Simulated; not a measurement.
Start of a relaxation of (MgTe)6/(CdTe)6 zinc blende (110) superlattice on MgTe (MgTe held in this type, which need not be the stable form):

```xyz
24
Lattice="4.6033 0.0000 0.0000 0.0000 6.5100 0.0000 0.0000 0.0000 28.0163" Properties=species:S:1:pos:R:3 pbc="T T T"
Mg     0.0000     0.0000     0.0000
Te     2.3016     1.6275     0.0000
Mg     2.3016     3.2550     2.3016
Te     0.0000     4.8825     2.3016
Mg     0.0000     0.0000     4.6033
Te     2.3016     1.6275     4.6033
Mg     2.3016     3.2550     6.9049
Te     0.0000     4.8825     6.9049
Mg     0.0000     0.0000     9.2065
Te     2.3016     1.6275     9.2065
Mg     2.3016     3.2550    11.5082
Te     0.0000     4.8825    11.5082
Cd     0.0000     0.0000    13.8428
Te     2.3016     1.6275    13.8428
Cd     2.3016     3.2550    16.2106
Te     0.0000     4.8825    16.2106
Cd     0.0000     0.0000    18.5784
Te     2.3016     1.6275    18.5784
Cd     2.3016     3.2550    20.9461
Te     0.0000     4.8825    20.9461
Cd     0.0000     0.0000    23.3138
Te     2.3016     1.6275    23.3138
Cd     2.3016     3.2550    25.6816
Te     0.0000     4.8825    25.6816
```

The numbers are results of PBE (plane waves to 420 eV, PAW), not measurements. No spin–orbit coupling. Its k-point mesh 5×4×1, Fermi–Dirac width 0.01 eV.

Held fixed: cell quantities a, b, angles; free forces relaxed under 0.02 eV/Å.

Question: What does it relax into, and how much energy is released?

Answer: The energy falls by 0.027 eV, and the end has space group Pmn2_1, which the start had and the run cannot lower.

```xyz
24
Lattice="4.6033 0.0000 0.0000 0.0000 6.5100 0.0000 0.0000 0.0000 28.0434" Properties=species:S:1:pos:R:3 pbc="T T T"
Mg     0.0000    -0.0079     0.0107
Te     2.3016     1.6027     0.0258
Mg     2.3016     3.2455     2.3138
Te     0.0000     4.8680     2.3072
Mg     0.0000    -0.0149     4.6091
Te     2.3016     1.6116     4.6106
Mg     2.3016     3.2401     6.9102
Te     0.0000     4.8666     6.9087
Mg     0.0000    -0.0095     9.2055
Te     2.3016     1.6130     9.2121
Mg     2.3016     3.2471    11.5086
Te     0.0000     4.8577    11.4935
Cd     0.0000    -0.0114    13.8404
Te     2.3016     1.6669    13.8356
Cd     2.3016     3.2469    16.2184
Te     0.0000     4.9172    16.2200
Cd     0.0000    -0.0043    18.5933
Te     2.3016     1.6647    18.5948
Cd     2.3016     3.2507    20.9694
Te     0.0000     4.9197    20.9679
Cd     0.0000    -0.0081    23.3443
Te     2.3016     1.6622    23.3427
Cd     2.3016     3.2436    25.7223
Te     0.0000     4.9219    25.7271
```
